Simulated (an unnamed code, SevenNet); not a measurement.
For SrO2 (I4/mmm, No. 139; strontium peroxide, with O–O pairs along c), the machine-learned potential SevenNet-0 (trained on PBE and PBE+U data) gives:

- lattice constant a = 3.580 Å
- lattice parameter c = 6.793 Å

Problem. What does r²SCAN+rVV10 (unnamed code, plane waves, PAW) give for the same quantities?

Solution. 
- lattice constant a: 3.524 Å (drops by 1.6 %)
- lattice parameter c: 6.623 Å (decreases by 2.5 %)

Changes are worked out from the printed values.

Unless a cell is named, each level is at its own relaxed cell (SevenNet-0 14.51, r²SCAN+rVV10 13.71 Å³/atom).

Caveats: the relaxation could not lower the start's symmetry, so the cell can be a saddle point above a distorted one (SevenNet-0). The unnamed code's density-functional and Hartree–Fock values are scalar-relativistic unless marked +SOC, with PAW data made under PBE.
